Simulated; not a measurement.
The reference is BeTe in the zinc blende structure (space group F-43m, No. 216; a = 5.664 Å). Axes: x, y, z lie along the cube axes.

Calculations: PBE, no spin-orbit coupling.

Strains are applied to the cell and any free atomic positions relax.

One change was made to it. Results:

The band gap shrinks by 0.16 eV (2.03 eV → 1.87 eV); the valence-band top at Γ (three highest levels, from the VBM) changes from 0.00, 0.00, 0.00 eV to 0.00, -0.12, -0.21 eV; the energy goes up by 2.9 meV/atom.

Task: Name the change that was made.
A) tensor shear ε_xy = +0.86 %
B) tensor shear ε_xy = +0.57 %
C) tensor shear ε_xy = +1.43 %

Result: C, tensor shear ε_xy = +1.43 %. For comparison, the band gap in the other runs: tensor shear ε_xy = +0.86 % gives 1.94 eV; tensor shear ε_xy = +0.57 % gives 1.98 eV.

With Te present, leaving out spin-orbit coupling can change the band edges. No phonon test of stability was made.
